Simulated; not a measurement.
Cell and atoms of amorphous In$_{24}$O$_{35}$:

```
In24O35
1.0
    9.59638     0.00000     0.00000
    0.00000     9.59638     0.00000
    0.00000     0.00000     9.59638
In O
24 35
Direct
  0.35742   0.23008   0.56586
  0.79175   0.92995   0.20490
  0.10217   0.43803   0.77734
  0.00270   0.25896   0.39388
  0.24204   0.43701   0.11716
  0.91404   0.56684   0.23269
  0.60778   0.42162   0.29275
  0.70509   0.62749   0.94362
  0.79634   0.02873   0.55218
  0.23275   0.58018   0.45723
  0.88958   0.29753   0.02980
  0.72430   0.39017   0.65916
  0.91649   0.72360   0.64507
  0.21764   0.13347   0.93806
  0.51323   0.31657   0.91413
  0.38157   0.63716   0.85206
  0.44610   0.77476   0.18649
  0.11428   0.93419   0.34641
  0.41047   0.11935   0.21908
  0.07956   0.73045   0.99710
  0.56787   0.68918   0.54905
  0.89996   0.99200   0.86430
  0.50994   0.96573   0.82465
  0.19900   0.88725   0.68879
  0.58200   0.94251   0.24532
  0.28239   0.65528   0.07634
  0.70616   0.61620   0.16738
  0.52503   0.77915   0.96719
  0.12327   0.76667   0.50150
  0.16484   0.67034   0.78944
  0.47301   0.39116   0.12402
  0.53582   0.27515   0.69892
  0.12186   0.93551   0.91508
  0.91528   0.03693   0.35538
  0.97482   0.78650   0.19864
  0.23304   0.41420   0.59588
  0.68160   0.51070   0.47508
  0.74985   0.81020   0.52270
  0.03198   0.23908   0.86550
  0.72751   0.39348   0.91110
  0.41480   0.80536   0.68406
  0.84131   0.34914   0.24453
  0.97931   0.94093   0.66213
  0.18030   0.13213   0.44726
  0.58427   0.57993   0.75520
  0.44630   0.11153   0.98741
  0.48531   0.24308   0.38231
  0.10195   0.46922   0.31865
  0.29182   0.93160   0.22437
  0.91893   0.51189   0.67847
  0.30382   0.41772   0.89161
  0.02069   0.50232   0.03265
  0.31383   0.07498   0.73234
  0.70597   0.02052   0.75596
  0.83626   0.08036   0.04964
  0.42773   0.64304   0.37543
  0.85013   0.23924   0.55478
  0.87356   0.75897   0.88254
  0.20785   0.22023   0.14149
```

Computed with PBE, scalar-relativistic without spin-orbit coupling (plane waves to 420 eV, PAW). The geometry was relaxed at the zone centre alone. Neutral PBE cell, which sets pressure and energy: sampling: a 2×2×2 Γ-centred mesh; Fermi-Dirac width 0.02 eV; no spin polarisation. The usual formal charges leave 2 electrons over, so the level spacing at the Fermi energy parts defect or band states and needn't be the band gap.

The cell was made by melting and quenching with the CHGNet potential and then relaxed with DFT. O atoms were pushed apart under 1.9 Å during the dynamics, to hinder bonds among them. It is the lowest in DFT energy of 2 quenches. It is a model cell: composition and starting density were chosen by hand, and all elements were melted together. No dispersion term was used. Its density started from a set value of 6.23 and ended at 6.23 g/cm³. The quench (nominally 180 K/ps over its main leg) was far faster than any real one, so the model tends to hold more defects than a real film. A cell of this size samples the disorder only roughly. The volume was held where the preparation left it.

Q: Give the pressure, the energy against reference phases and the spacing of the highest filled and lowest empty levels.

A: 
```yaml
Pressure on a 2×2×2 Γ-centred mesh: -2.33 GPa
Largest force and stress component on that mesh (the relaxation ran on the zone centre alone): 0.10 eV/Å and 3.8 GPa
Energy relative to bixbyite In2O3 + tetragonal indium (lowest mix at this level among the phases computed, not always the ambient ones): 0.149 eV/atom
Level spacing at the Fermi energy on a 2×2×2 Γ-centred mesh (PBE): within the smearing (under twice its width)
```

Q: At PBE and the zone centre, how localised are the states just below and above the Fermi level (participation number: the atoms over which a state spreads)?

A: The highest filled state is spread over 54.8 atoms' worth, largest on O25, with weights by element (charge in smoothed Voronoi cells) O 0.57, In 0.43. The lowest empty state is spread over 35.3 atoms' worth, largest on In2, with weights by element (charge in smoothed Voronoi cells) O 0.60, In 0.40.

The spare electrons fill defect levels or the bottom of the conduction band. On the 2×2×2 mesh the levels at the Fermi energy are partly filled, while at the zone centre alone the highest filled and lowest empty levels lie 2.85 eV apart.

Neighbours within In-In 3.12 Å, In-O 2.56 Å, O-O 1.58 Å count as bonded. Two cations that share two anions don't count as bonded, nor two that share one unless they lie closer than In-In 3.04 Å.
